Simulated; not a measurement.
Given:

```
GaN
1.0
    0.00000     2.21999     2.21999
    2.21999     0.00000     2.21999
    2.21999     2.21999     0.00000
Ga N
1 1
Cartesian
  0.00000   0.00000   0.00000
  1.11000   1.11000   1.11000
```

All values below come from r2SCAN with spin-orbit coupling, rigid bands (plane waves, PAW). Condition of this run: hydrostatic pressure of 8 GPa (compression positive) (the target of the relaxation). Cell: cell and atoms relaxed with PBEsol, then loaded as said.

Task: What conductivity effective mass do dilute electrons have at 300 K?

Result: 0.199 mₑ.

Task: Predict the hole conductivity mass (n e² τ/σ) at 300 K, by direction if it differs.

Result: 0.93 mₑ.

Task: And the band gap?

Result: 2.43 eV at this level; semilocal functionals usually fall short of the measured gap.

Rigid bands, one relaxation time for all states, no polarons. Geometry: cell and atoms relaxed with PBEsol.

GaN under load (space group F-43m) is not the form stable at room temperature and pressure; it is a metastable, high-pressure, high- or low-temperature or hypothetical form.
